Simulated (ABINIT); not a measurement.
A self-consistent single point of InP (R3m, 2 atoms in the cell) with ABINIT.

Method of the run: LDA (PW92), norm-conserving pseudopotentials (PseudoDojo nc-sr-04 LDA standard) (plane waves; ABINIT 10.0.3).

```
InP
1.0
    0.00000     2.92619     2.92619
    2.92619     0.00000     2.92619
    2.92619     2.92619     0.00000
In P
1 1
Direct
  0.00493   0.00493   0.00493
  0.25000   0.25000   0.25000
```

Reference input (self-consistent single point, DFT, LDA (PW92), plane waves, norm-conserving pseudopotentials (PseudoDojo nc-sr-04 LDA standard)): pseudos = [In.upf, P.upf]; ecut = 70 Ry; occopt = 3; tsmear = 0.00073499 Ha; ngkpt = 4 4 4; nshiftk = 1; shiftk = 0 0 0; potentials = PseudoDojo nc-sr-04 LDA standard; nband = 14; kptopt = 1; nstep = 100; toldfe = 1e-09 Ha. This run's input differs from it in these lines:

```diff
@@ -20,3 +20,3 @@
 kptopt 1
-ngkpt 4 4 4
+ngkpt 7 7 7
 nshiftk 1
```

Log, with long lists cut:

```
--- !BeginCycle
solver: {iscf: 7, nstep: 100, nline: 4, wfoptalg: 0, }
tolerances: {toldfe: 1.00E-09, }
...

     iter   Etot(hartree)      deltaE(h)  residm     vres2
 ETOT  1  -72.823900320601    -7.282E+01 4.557E-01 1.858E+02
 ETOT  2  -73.215760177108    -3.919E-01 1.050E-02 2.557E+01
 ETOT  3  -73.218641796404    -2.882E-03 2.508E-03 1.201E-01
 ETOT  4  -73.218652222100    -1.043E-05 2.920E-03 2.143E-02
 ETOT  5  -73.218656202248    -3.980E-06 1.397E-03 1.415E-03
 ETOT  6  -73.218656300777    -9.853E-08 1.699E-03 1.142E-04
 ETOT  7  -73.218656307274    -6.497E-09 6.378E-04 1.711E-05
 ETOT  8  -73.218656309762    -2.488E-09 6.345E-04 1.190E-07
 ETOT  9  -73.218656309784    -2.247E-11 2.098E-04 2.125E-09
 ETOT 10  -73.218656309785    -8.527E-13 1.935E-04 2.530E-10
 At SCF step   10, etot is converged :
  for the second time, diff in etot=  8.527E-13 < toldfe=  1.000E-09

 Cartesian components of stress tensor (hartree/bohr^3)
  sigma(1 1)=  3.37998906E-05  sigma(3 2)= -2.61422570E-05
  sigma(2 2)=  3.37998906E-05  sigma(3 1)= -2.61422570E-05
  sigma(3 3)=  3.37998906E-05  sigma(2 1)= -2.61422570E-05

 ----iterations are completed or convergence reached----

 reduced coordinates (array xred) for    2 atoms
       0.004932999977      0.004932999977      0.004932999977
       0.249999998903      0.249999998903      0.249999998903
 cartesian forces (eV/Angstrom) at end:
    1     -0.25159751210120    -0.25159751210120    -0.25159751210120
    2      0.25159751210120     0.25159751210120     0.25159751210120
 frms,max,avg= 2.5159751E-01 2.5159751E-01  -3.559E-07 -3.559E-07 -3.559E-07 e/A
   [... lines left out ...]
 Fermi (or HOMO) energy (hartree) =   0.17033   Average Vxc (hartree)=  -0.35964
   [... lines left out ...]
total_energy        : -7.32186563097851E+01
total_energy_eV     : -1.99238096255897E+03
band_energy         : -3.70268750346114E+00
...

-Cartesian components of stress tensor (GPa)         [Pressure= -9.9443E-01 GPa]
- sigma(1 1)=  9.94426946E-01  sigma(3 2)= -7.69131625E-01
- sigma(2 2)=  9.94426946E-01  sigma(3 1)= -7.69131625E-01
- sigma(3 3)=  9.94426946E-01  sigma(2 1)= -7.69131625E-01

 Calculation completed.
```

The run converged in 10 iterations. Against the reference run the free energy falls by 58.9 meV/atom, the pressure goes from -0.81 to -0.99 GPa, the largest force hardly changes (0.441 to 0.436 eV/Å) and the gap on the mesh goes from 0.435 to 0.455 eV.

The starting cell has typed, rounded lattice constants, without a prior relaxation at this level. Its lattice was rescaled by up to half a per cent. One atom was moved a little off its site on purpose.

Cost on one core of a shared machine: roughly 60 s.
